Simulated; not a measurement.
# Element substitutions in Be

The parent structure is Be in the hcp (Mg type) structure (space group P6_3/mmc, No. 194).

```xyz
2
Lattice="2.2637 0.0000 0.0000 -1.1318 1.9604 0.0000 0.0000 0.0000 3.5639" Properties=species:S:1:pos:R:3 pbc="T T T"
Be     0.0000     1.3069     2.6729
Be     1.1318     0.6535     0.8910
```

Each row replaces one element on all its sites; cell and atoms are relaxed.

The values are results of r2SCAN, no spin-orbit coupling, not measurements.

For the base:

Volume per atom: 7.91 Å³

Task: The aim is a volume per atom between 8.91 Å³ and 9.90 Å³. Which of these changes reaches it?
A) Be → Cd
B) Be → Ca
C) Be → B

Result: C, Be → B. It gives 9.34 Å³; Be → Cd gives 22.03 Å³; Be → Ca gives 43.41 Å³. Changes not listed may reach it too. The boron cell doesn't stay close-packed: it relaxes to a = 1.71 Å and c = 7.42 Å, flat triangular layers far apart, and its volume is mostly the space between them. This is a hypothetical form, not boron's real structure.

A substituted structure can be a hypothetical phase: it was relaxed in the symmetry of its start and not tested for stability.
